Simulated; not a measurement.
## Y-slab (2×2) on hBN (3×3), started at parallel, no shift (the planes next to the gap being B/N below and Y above; layers strained to one cell); the local minimum reached from a spacing of 2.1 Å, and another start can end elsewhere

Computed with PBE+D3(BJ) (plane waves to 420 eV, PAW). Spin–orbit coupling is left out. Its k-point mesh 5×5×1, Fermi–Dirac width 0.05 eV. A dipole correction is on.

| Quantity | Result |
|---|---|
| gap between facing atomic planes | 2.02 Å |
| step of the vacuum level across the stack (top less bottom) | +0.32 eV |
| in-plane strain of Y-slab against the same thin slab relaxed alone | +6.2 % |
| interaction energy of the frozen layers | -58.6 meV/Å² |
| interaction energy without the D3 term at this geometry | -31.4 meV/Å² |
| work functions of the lower and upper faces | 2.87 and 3.19 eV |
| estimate of the barrier from a rigid shift of the sheet's edges | withheld, since binding this strong or this close can mix the sheet's bands with the metal's |
| work function of the free Y-slab face | 3.20 eV |
| electron barrier by the Schottky–Mott rule, from the layers frozen as in the stack | 1.85 eV |

```
CELL_PARAMETERS angstrom
      7.52646     0.00000     0.00000
     -3.76323     6.51810     0.00000
      0.00000     0.00000    29.53000
ATOMIC_POSITIONS crystal
  B  0.11155 0.22309 0.31181
  B  0.10790 0.55395 0.32575
  B  0.11155 0.88845 0.31181
  B  0.44458 0.22229 0.31233
  B  0.44605 0.55395 0.32575
  B  0.44605 0.89210 0.32575
  B  0.77771 0.22229 0.31233
  B  0.77771 0.55542 0.31233
  B  0.77691 0.88845 0.31181
  N  0.22158 0.11079 0.31156
  N  0.22077 0.44155 0.32025
  N  0.22077 0.77923 0.32025
  N  0.55701 0.11403 0.31475
  N  0.55701 0.44299 0.31475
  N  0.55845 0.77923 0.32025
  N  0.88921 0.11079 0.31156
  N  0.88597 0.44299 0.31475
  N  0.88921 0.77842 0.31156
  Y  0.17780 0.35560 0.40325
  Y  0.17780 0.82220 0.40325
  Y  0.66667 0.33333 0.39402
  Y  0.64440 0.82220 0.40325
  Y  0.34056 0.17028 0.49540
  Y  0.33333 0.66667 0.49887
  Y  0.82972 0.17028 0.49540
  Y  0.82972 0.65944 0.49540
  Y  0.16667 0.33333 0.58981
  Y  0.16667 0.83333 0.58981
  Y  0.66667 0.33333 0.58945
  Y  0.66667 0.83333 0.58981
  Y  0.33333 0.16667 0.68046
  Y  0.33333 0.66667 0.68115
  Y  0.83333 0.16667 0.68046
  Y  0.83333 0.66667 0.68046
```
